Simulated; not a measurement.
OH on the 1x1 (100) surface of rock-salt TiC (cut with top plane C + Ti), one in a 2x2 cell, energies for each (37.6 Å²). Energies are against H2O(g) − ½ H2(g), without zero-point or thermal terms; each row is named by its start.

Calculation: PBE (plane waves to 420 eV, PAW).

Slab: 34 atoms, 6.6 Å thick at the start under the adsorbate (thin: gaps and levels are the slab's own); k 5x5x1, smearing 0.1 eV, dipole-corrected; 16 atoms held, the rest relaxed; each run with such symmetry as its start has; spin-polarised from top C and top Ti only (the hollow and bridge starts ran without spin), no spin-orbit, no U, no dispersion correction.

A negative adsorption energy means that the adsorbate is more stable on the surface than in its reference. Heights count from the host atoms within 0.3 Å of the top one.

| starting site | E_ads (eV) | height (Å) | nearest host atom (Å) | bonded to | Δ work function (eV) | lateral drift (Å) | moment (μB) |
|---|---|---|---|---|---|---|---|
| top C | ? | 1.43 | C 1.53 | C + 2 Ti | ? | 0.8 | 0.0 |
| top Ti | 0.57 | 2.05 | Ti 1.85 | Ti | 0.49 | 0.0 | 0.0 |
| hollow C-C-Ti-Ti | 0.76 | ? | Ti 2.19 | 2 Ti | 0.33 | 0.0 | – |
| bridge C-Ti (span 2.2 Å) | 0.57 | 2.05 | Ti 1.85 | Ti | ? | 1.1 | – |

Problem. Fill in the missing entries.

Solution. 
- top C, E_ads (eV): 0.79
- top C, Δ work function (eV): -1.20
- hollow C-C-Ti-Ti, height (Å): 1.68
- bridge C-Ti (span 2.2 Å), Δ work function (eV): 0.57
